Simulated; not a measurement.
A structure of (Zr,Sc)(O,F)O alloy cell ScZr7FO15 (baddeleyite start) off equilibrium:

```
CELL_PARAMETERS angstrom
      4.32807     5.27347     5.30718
     -4.32894     5.27437    -5.30737
     -6.10921     5.27433     5.31266
ATOMIC_POSITIONS crystal
  Zr 0.36735 0.37811 0.71910
  Zr 0.37732 0.86730 0.20572
  Sc 0.85924 0.37693 0.21291
  Zr 0.88271 0.88954 0.70555
  Zr 0.63963 0.62703 0.28164
  Zr 0.63961 0.12366 0.78357
  Zr 0.12542 0.62321 0.78884
  Zr 0.12063 0.12629 0.27813
  Zr 0.84111 0.58300 0.53126
  Sc 0.84712 0.08493 0.03456
  Zr 0.31562 0.57093 0.04743
  Zr 0.35154 0.09055 0.54277
  Zr 0.16145 0.41819 0.46772
  Zr 0.15585 0.91865 0.96925
  Zr 0.65973 0.40359 0.97074
  Zr 0.65729 0.91880 0.46076
  O  0.60014 0.38370 0.76455
  O  0.59224 0.87772 0.26456
  O  0.08853 0.37775 0.27005
  O  0.09948 0.88517 0.76574
  O  0.40171 0.61384 0.23357
  O  0.40873 0.11889 0.73431
  O  0.89220 0.62482 0.74357
  O  0.90114 0.11680 0.23363
  O  0.39582 0.36477 0.49029
  O  0.39611 0.85422 0.98466
  O  0.89328 0.36197 0.98267
  O  0.90437 0.86463 0.47920
  O  0.60503 0.64203 0.51637
  O  0.59928 0.13338 0.01554
  O  0.09924 0.63772 0.01636
  O  0.11599 0.13594 0.50617
  O  0.19804 0.49482 0.64140
  O  0.20940 0.99510 0.13971
  O  0.69330 0.49597 0.13538
  O  0.70339 0.99163 0.63587
  O  0.79689 0.50545 0.36443
  O  0.79892 0.00004 0.86126
  O  0.30257 0.51302 0.86085
  F  0.30284 0.00282 0.36137
  O  0.88534 0.83974 0.11520
  O  0.88519 0.33892 0.61324
  O  0.37876 0.83998 0.60925
  O  0.37906 0.33865 0.11035
  O  0.12432 0.16251 0.88776
  O  0.12360 0.66446 0.39116
  O  0.61280 0.16000 0.38456
  F  0.61065 0.66285 0.88703
```

Calculation: PBE (plane waves to 420 eV, PAW). No spin–orbit coupling. Its k-point mesh 3×3×3, Fermi–Dirac width 0.01 eV.

What forces act on the atoms (eV/Å, in the order given), and what is the pressure?


```tsv
atom	Fx	Fy	Fz
Zr1	-0.139	-0.087	0.031
Zr2	-0.004	-0.069	0.047
Sc3	-0.070	-0.027	0.045
Zr4	-0.106	0.096	-0.133
Zr5	0.176	0.080	-0.060
Zr6	0.197	0.035	-0.026
Zr7	0.043	0.112	0.081
Zr8	0.088	0.008	-0.050
Zr9	0.131	-0.116	-0.117
Sc10	0.061	-0.085	-0.045
Zr11	0.070	0.055	-0.041
Zr12	0.125	0.101	0.241
Zr13	-0.175	0.162	-0.053
Zr14	-0.255	0.074	0.069
Zr15	-0.056	0.071	0.042
Zr16	-0.100	0.028	-0.005
O17	0.001	-0.066	-0.041
O18	-0.064	-0.099	0.115
O19	0.247	0.121	-0.048
O20	0.053	-0.043	-0.101
O21	-0.032	-0.022	0.002
O22	0.077	-0.021	-0.026
O23	0.058	0.072	0.135
O24	-0.022	0.193	0.274
O25	-0.029	-0.150	0.045
O26	-0.174	-0.001	0.076
O27	0.046	-0.010	-0.177
O28	-0.041	0.004	0.047
O29	0.050	0.081	-0.056
O30	-0.042	0.017	-0.148
O31	0.075	0.120	-0.060
O32	-0.171	-0.035	-0.032
O33	0.045	-0.069	0.057
O34	-0.019	-0.223	-0.058
O35	-0.045	-0.016	-0.057
O36	-0.023	0.030	0.029
O37	-0.154	0.137	-0.084
O38	0.203	-0.114	-0.112
O39	0.001	-0.076	0.009
F40	0.076	0.059	0.043
O41	0.115	-0.074	0.090
O42	0.034	-0.037	-0.043
O43	-0.001	0.027	-0.043
O44	-0.047	-0.152	0.017
O45	0.102	0.119	0.009
O46	0.064	-0.032	0.036
O47	-0.293	-0.201	0.091
F48	-0.079	0.023	-0.015
```

Pressure: -3.30 GPa.
